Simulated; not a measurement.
The band gap in a series of structures.

Cell A: ZnO (wurtzite, P6₃mc), 4 atoms in the cell, k-point mesh 12×12×8 on the run's own vectors.
ZnO is taken in the hexagonal space group P6₃mc (No. 186), the wurtzite structure, Pearson symbol hP4. Conventional cell: a = b = 3.2799 Å, c = 5.2942 Å, α = β = 90.00°, γ = 120.00°. Zn on 2b has 4 O at 1.999–2.007 Å (tetrahedral). O on 2b is surrounded by 4 Zn at 1.999–2.007 Å (tetrahedral). (Neighbours: up to the widest gap in distance over summed covalent radii, below 1.35, at either atom; cation-cation and far metal-metal contacts left out.)

Cell B: SnO2 (rutile, P4₂/mnm), 6 atoms in the cell, k-point mesh 10×8×8 on the run's own vectors.
```
SnO2
1.0
    0.00000     0.00000     3.23799
    4.82746     0.00000     0.00000
    0.00000     4.82746     0.00000
Sn O
2 4
Direct
  0.50000   0.50000   0.50000
  0.00000   0.00000   0.00000
  0.50000   0.19340   0.80660
  0.50000   0.80660   0.19340
  0.00000   0.69340   0.69340
  0.00000   0.30660   0.30660
```

Computed with an electronic-structure code (plane waves, PAW), its PAW set soft_1, cutoff 420 eV, 500 eV for r2SCAN. The structures are at rest with PBE; other levels are single points on them. Neutral cells; Fermi-Dirac smearing of at most 0.05 eV in the solids, energies taken to zero width. The lattices are those relaxed with PBE, so at other levels the solids can be strained, which adds to the spread. Cells are local rest points, mostly with their start's symmetry. Spin-orbit coupling is left out. A dispersion term ran beside these levels; it doesn't touch the electrons. Gaps are highest filled to lowest empty Kohn-Sham level on the run's k-point mesh, states of defects and surfaces included; edges off the mesh make the true gap smaller, and under 0.08 eV counts as none; a gap is called direct where the least direct separation is within 0.02 eV of it.

### Question
Give the band gap (eV) at the level r2SCAN, cell by cell.

### Answer
| cell | r2SCAN |
|---|---|
| A | 1.17 (direct) |
| B | 1.34 (direct) |

With r2SCAN the value of B exceeds that of A by 0.17 eV.

### Question
How do the other levels compare?

### Answer
| system | PBE |
|---|---|
| A | 0.74 (direct) |
| B | 0.68 (direct) |

With PBE the value of A exceeds that of B by 0.06 eV.

The program is a quantum-chemistry and plane-wave code.
